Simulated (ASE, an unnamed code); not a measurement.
A thermal frame of ZnCu, cell Zn27Cu27, brought to this temperature after a much hotter stage, at a temperature that wasn't checked against the liquidus, so perhaps supercooled [in the CHGNet run: it was liquid; mean temperature 1213 K (target 1260 K); density 6.95 g/cm³, volume +20 % from the start crystal's], from MD with the machine-learned potential CHGNet 0.3.0 in ASE at 1260 K. These are r2SCAN (plane waves, PAW; the unnamed code) values and carry that method's errors.

```yaml
plane_wave_cutoff: 500 eV
k-points: one point, (1/4, 1/4, 1/4)
Fermi-Dirac width: 0.109 eV
spin: not polarised; no spin-orbit coupling
```

A check of the k-sampling: on the last frame of the same run a denser mesh moved the PBE forces by 0.069 eV/Å rms, the static pressure by 0.14 GPa and the free energy by 6 meV/atom.

```xyz
54
Lattice="9.4042 0.0000 0.0000 0.0000 9.4042 0.0000 0.0000 0.0000 9.4042" Properties=species:S:1:pos:R:3:forces:R:3 pbc="T T T"
Zn    0.2185    0.0714    0.5664   0.914   0.731   0.208
Cu   -1.5359    1.7628    3.7926   1.864  -0.263  -0.718
Zn    0.1951    0.1662    5.2608  -1.957   0.634  -0.468
Cu   -0.6868    4.2161    3.8570  -0.919  -0.024  -0.370
Zn    2.0024   -1.1886    5.2929   0.647  -0.721  -0.219
Cu   -0.4296   -2.1170    7.2067   0.124  -0.285  -1.145
Zn    3.4122    6.9919   -0.1461  -0.562   1.119   0.396
Cu    2.3575    4.8992    0.2906  -0.034  -0.362   0.137
Zn   -1.5451    6.8922    4.8322   0.175   0.162   0.009
Cu    1.8203    3.3713    4.8854   0.246   0.612   0.683
Zn    3.6664    0.0065    7.3402   0.070  -0.425  -0.050
Cu    2.2023    1.0927    5.5679   0.853   1.118   0.401
Zn   -2.1903    9.4470    5.1587  -0.824  -0.553   0.093
Cu    0.0848    5.3988    1.6273  -0.091  -1.721   1.204
Zn    0.4870    5.2872    5.5536   1.011   0.809  -0.174
Cu    0.3348    6.9952    9.6490   1.496   1.924  -1.223
Zn    6.4715    8.1887    7.1687   0.101  -0.518   0.289
Cu    2.0362    6.5815    7.0925   0.157   0.649   0.243
Zn    3.5413    2.3476    3.4874  -0.525   0.898  -0.702
Cu    1.1312   -0.4398   -1.7815   0.672   0.633   0.404
Zn    5.0648    1.1580    1.1814   0.020   0.898   0.602
Cu    2.1157   -4.5743    2.8882   0.359  -0.120   0.009
Zn    7.6341    6.5216    8.9021  -1.645  -1.831  -0.302
Cu    5.1267   -1.6314    5.1691  -0.096  -0.470   0.589
Zn    7.2239    2.6718    1.5132   0.268  -1.238   0.415
Cu    5.2106   -0.6885   -0.1677   0.108  -0.877  -0.072
Zn    5.8884   -1.3997    2.9430   1.221   0.166  -0.354
Cu    2.7296    2.2549    0.9460  -0.071   1.626   1.362
Zn    4.2232    2.3038    6.2750  -0.524  -0.217  -1.944
Cu    1.7359    0.5301    2.8343  -0.779  -0.442   0.178
Zn    3.5727    8.6654    2.3575   0.855  -0.132  -0.044
Cu    4.7746    5.2687   -0.9319  -0.288   0.604  -0.687
Zn    4.7062   10.0110    4.4678   0.456  -0.597   0.217
Cu    3.1632    6.4237    4.6145   0.341  -1.454   0.158
Zn    6.6802   10.5029    8.0952   0.192   0.765   0.458
Cu    2.6003    4.3451    7.1348   1.000  -0.725  -0.547
Zn    6.1374    3.0709    4.2461  -0.834   0.719   0.258
Cu   11.1422   -2.2039    2.5972  -0.690  -0.012  -0.225
Zn    4.7440    4.1565    1.1227  -0.532  -0.317   1.417
Cu    6.6412    4.0079    9.0020   1.103  -0.409  -0.940
Zn   13.6554    2.8146    8.4230   0.213   0.279   1.546
Cu    9.3648    2.8011    6.3232  -0.043  -0.078   0.216
Zn   10.2945    2.7071    2.8676  -0.724   0.036  -0.987
Cu    5.9521    5.6129   -5.2864  -0.020  -0.360  -0.279
Zn    4.9876    4.6152    6.1445   0.134   0.603  -0.246
Cu    2.7552    0.1509    0.2865  -0.349  -1.325  -0.829
Zn    9.9185    4.8521    8.0327  -1.227  -0.185   0.749
Cu   11.2041    2.2316    8.1938  -0.326  -0.531  -0.752
Zn    7.0714    4.9981    1.8024  -0.146   1.287   0.661
Cu    8.5620    8.4243    3.0576   0.473   0.440   0.084
Zn    7.5891    4.8328    6.2635  -0.594  -0.385   0.400
Cu    9.1513    2.8202   -0.0792  -0.266  -0.051  -0.006
Zn    7.5270    8.3786   10.2985  -0.823   0.683   0.501
Cu    4.2038    6.3223    2.4573  -0.178  -0.766  -0.604
```

- free energy on this k-sampling (the code's own zero, frozen cores included) = -268822.2 eV
- static pressure (no kinetic part) = -3.28 GPa
- rms force component = 0.736 eV/Å
- largest force = 2.73 eV/Å on atom 16
